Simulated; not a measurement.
Zn on the Ag site (Zn_Ag) in rock-salt AgCl (start: the Ag site; 64-site cell, 2×2×2 shifted sampling), Ag-rich (Δμ(Ag) = 0.00 eV, Δμ(Zn) = -1.78 eV, bounded by ZnCl2 (I-42d); only phases computed here count, gases as isolated molecules at 0 K). The numbers are results of PBE, PAW (plane waves to 420 eV), not measurements. In charge state +1 (not spin-polarised) the formation energy is 0.21 eV with the Fermi level at the valence-band maximum; take the Fermi level 0.30 eV above it, where this charge is the stable one. The crystal has 2.27 × 10^22 Ag sites per cm³. Reference phases: fcc Ag, hcp Zn.

Question: Estimate the equilibrium concentration at 900 K in the dilute limit, leaving out vibrational entropy and degeneracy. Real AgCl is molten at this temperature, so treat this as a formal estimate for a crystal assumed to stay solid.

Answer: E_f = 0.21 + (+1)(0.3) = 0.51 eV; kT = 0.0776 eV; c = N exp(−E_f / kT) = 2.27 × 10^22 × exp(−6.6) ≈ 3 × 10^19 cm^-3. An error of 0.2 eV in E_f moves this by a factor of 13.
